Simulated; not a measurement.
Given:

```
Ge
1.0
    0.00000     2.76234     2.76234
    2.76234     0.00000     2.76234
    2.76234     2.76234     0.00000
Ge
2
Direct
  0.50000   0.50000   0.50000
  0.75000   0.75000   0.75000
```

Diamond-structure germanium, relaxed under a pressure of 7.5 GPa. No spin polarisation.

Method: PBE-D3(BJ), no spin-orbit coupling. Γ-centred 10×10×10 mesh, Fermi–Dirac width 0.05 eV.

What electron mass (principal values) does the calculation give?

0.081, 0.081, 1.7 mₑ.

Estimate the band gap.

0.41 eV.

Predict the gap character.

Indirect, Γ → L.

Effective masses come from finite differences of ±0.01 Å⁻¹. One number stands for values within 4 % of each other. Each relaxation kept the symmetry of its starting cell; stability was not tested.
